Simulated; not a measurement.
Input and output of a zone-centre phonon calculation for RbHgF3 (Pm-3m, 5 atoms in the cell).

Method: LDA (PW92), default PAW files made with PBE (plane waves).

```
CELL_PARAMETERS angstrom
      4.56287     0.00000     0.00000
      0.00000     4.56287     0.00000
      0.00000     0.00000     4.56287
ATOMIC_POSITIONS crystal
  Rb 0.00000 0.00000 0.00000
  Hg 0.50000 0.50000 0.50000
  F  0.50000 0.00000 0.50000
  F  0.00000 0.50000 0.50000
  F  0.50000 0.50000 0.00000
```

Reference input (self-consistent single point, DFT, LDA (PW92), plane waves, default PAW files made with PBE): basis.ecutwfc = 420 eV; kpoints.mp_grid.grid = 6 6 6; hamiltonian.xc = lda; hamiltonian.pseudopotentials = {kind: paw} (the program's default PAW files); scf.occupations.method = fermi_dirac; scf.occupations.width = 0.02 eV. This run's input differs from it in these lines:

```diff
@@ -23,8 +23,9 @@
   occupations:
-    method: fermi_dirac
-    width: 0.02
-output:
-  forces: true
-  eigenvalues: true
-  stress: true
+    method: fixed
+  convergence:
+    dr2_threshold: 1.0e-11 eV
+phonons:
+  method: dfpt
+  dielectric: true
+  rigid_motions: translations
```

Output, abridged:

```
SCF iter   1: F=—  HF=-19075.788089 eV  |F-HF|=—  |Δ(HF+E_count)|=         —  Δρ=1.76e-2  dr2=2.17e-1  ethr=1.77e-3  ⟨swp⟩=5.0  Hψ=8508  notcnv=0  defer=226
all-band conjugate gradients solve this SCF's bands
preconditioner: auto → Resta (q_TF=auto, 2.452 Å⁻¹)
SCF iter   2: F=—  HF=-19075.733883 eV  |F-HF|=—  |Δ(HF+E_count)|=   5.42e-2  Δρ=5.58e-3  dr2=1.15e-2  ethr=4.33e-4  ⟨swp⟩=2.3  Hψ=4810  notcnv=0  defer=227
   [... lines left out ...]
SCF iter   7: F=—  HF=-19075.730230 eV  |F-HF|=—  |Δ(HF+E_count)|=   4.77e-6  Δρ=6.85e-6  dr2=3.51e-8  ethr=9.95e-10  ⟨swp⟩=2.5  Hψ=3920  notcnv=0  defer=80
SCF iter   8: F=—  HF=-19075.730230 eV  |F-HF|=—  |Δ(HF+E_count)|=   6.92e-9  Δρ=8.92e-7  dr2=9.64e-10  ethr=7.02e-11  ⟨swp⟩=2.0  Hψ=3541  notcnv=0  defer=80
SCF iter   9: F=—  HF=-19075.730230 eV  |F-HF|=—  |Δ(HF+E_count)|=  3.27e-11  Δρ=1.75e-7  dr2=2.23e-11  ethr=1.93e-12  ⟨swp⟩=2.0  Hψ=3668  notcnv=0  defer=80
SCF iter  10: F=-19075.730230 eV  HF=-19075.730230 eV  |F-HF|=3.64e-12  |Δ(HF+E_count)|=    0.00e0  Δρ=3.09e-8  dr2=7.03e-13  ethr=1.00e-12  ⟨swp⟩=12.3  Hψ=13949  notcnv=0
SCF 1 converged in 10 iterations: F = -19075.730230 eV  dr2 = 7.03e-13
DFPT response loops at Γ: preconditioner auto → Resta (q_TF=auto, 2.452 Å⁻¹)  ε∞=13.0 (no band partly filled) …
── the response to a field inside a basis, on 6×6×6 k-points: an SCF that follows is theirs, and a resumed run solves both again ──
Crystal: 5 atoms, lattice volume = 94.998 Å³
Bands: 26, of which v1, the nominal top of the filled ones, is band 25 counted from 1 (24 counted from 0)
k-points: 10 of 216
Initial density: handed on by an earlier stage of this run
Initial wavefunctions: pseudopotential atomic-orbital guess (no wavefunctions were taken with the density)
Eigensolver: Dense (10 Hₖ)
   [... lines left out ...]
Free energy (F): -19075.730230 eV
Fermi energy:    4.379771 eV
   [... lines left out ...]
        401.28      1             7.0615
  optical modes at Γ + LO–TO along q̂ = [0.0000, 0.0000, 1.0000]:
      ω (cm⁻¹)  modes    IR ((D/Å)²/amu)
        -43.95      2             3.8108
         24.60      3             0.0000
         51.96      1             0.1582
         93.14      2             2.6572
        143.00      1             1.4314
        340.99      2            10.8342
        401.28      1             7.0615
```

The ground state converged in 10 iterations; the run's two self-consistent calculations took 18 in all.

Summary of the result:
* **Free energy E − TS (on the zero of these files)**: -19075.7302 eV
* **Top of the valence band (on the code's own zero)**: 4.38 eV
* **Gap on the k-point mesh**: 0.35 eV
* **Zone-centre frequencies (cm⁻¹; negative means imaginary)**: -44, -44, -44, 0, 0, 0, 25, 25, 25, 93, 93, 93, 341, 341, 341
* **ε∞ (xx, yy, zz; summed on a 10×10×10 k-point mesh, with an estimated error of 0.007)**: 3.18, 3.18, 3.18
* **Born charges (mean of the diagonal, e; estimated error 0.02)**: Rb 1.23, Hg 2.64, F -1.29, F -1.29, F -1.29

The starting cell comes from a database of computed structures (which also holds hypothetical and non-ambient phases and stackings), without a prior relaxation at this level. Its lattice was rescaled by up to half a per cent. At this level the cell is stretched (pressure about -4.3 GPa), which can soften polar modes such as the imaginary one here. Spin-orbit coupling is off. The frequencies listed for the zone centre hold no LO-TO term.

Cost on one core of a shared machine: roughly 3 min.

Keys are those of the program.
